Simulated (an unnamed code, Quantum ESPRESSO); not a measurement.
An unnamed-code input for a self-consistent single point of ZrSiS (P4/nmm, 6 atoms in the cell) (DFT, PBEsol, plane waves, PAW files made with PBE):

Unnamed-code input:
```yaml
crystal:
  lattice:
    - [3.554250, 0.000000, 0.000000]
    - [0.000000, 3.554250, 0.000000]
    - [0.000000, 0.000000, 8.117590]
  atoms:
    - { symbol: Zr, position: [0.000000, 0.500000, 0.730830] }
    - { symbol: Zr, position: [0.500000, 0.000000, 0.269170] }
    - { symbol: Si, position: [0.000000, 0.000000, 0.000000] }
    - { symbol: Si, position: [0.500000, 0.500000, 0.000000] }
    - { symbol: S, position: [0.500000, 0.000000, 0.622540] }
    - { symbol: S, position: [0.000000, 0.500000, 0.377460] }
basis:
  ecutwfc: 420.0 eV
kpoints:
  mp_grid: { grid: [6, 6, 3] }
hamiltonian:
  xc: pbesol
  pseudopotentials: { paw: { folder: ./paw }, kind: paw }
scf:
  occupations: { method: fermi_dirac, width: 0.1 eV }
output:
  forces: true
  eigenvalues: true
  stress: true
```

**Question.** Give the Quantum ESPRESSO input for the same structure, mesh, smearing and functional.

**Answer.** One input that does it (others would too):

```fortran
&control
 calculation = 'scf'
 prefix = 'run'
 outdir = './work'
 pseudo_dir = './'
 tprnfor = .true.
 tstress = .true.
/
&system
 ibrav = 0
 nat = 6
 ntyp = 3
 ecutwfc = 70
 occupations = 'smearing'
 smearing = 'fermi-dirac'
 degauss = 0.0073499
/
&electrons
 conv_thr = 1.0d-10
/
ATOMIC_SPECIES
Zr    91.2240  Zr.upf
Si    28.0850  Si.upf
S     32.0600  S.upf
ATOMIC_POSITIONS angstrom
Zr    0.00000000    1.77712500    5.93257830
Zr    1.77712500    0.00000000    2.18501170
Si    0.00000000    0.00000000    0.00000000
Si    1.77712500    1.77712500    0.00000000
S     1.77712500    0.00000000    5.05352448
S     0.00000000    1.77712500    3.06406552
K_POINTS automatic
6 6 3  0 0 0
CELL_PARAMETERS angstrom
   3.55425000     0.00000000     0.00000000
   0.00000000     3.55425000     0.00000000
   0.00000000     0.00000000     8.11759000
```

Basis settings and potentials, where a program has them, do not carry over. This input uses DFT, PBEsol, plane waves, PseudoDojo standard norm-conserving (PBESOL) pseudopotentials.

The starting cell comes from a database of computed structures (which also holds hypothetical and non-ambient phases and stackings), without a prior relaxation at this level.
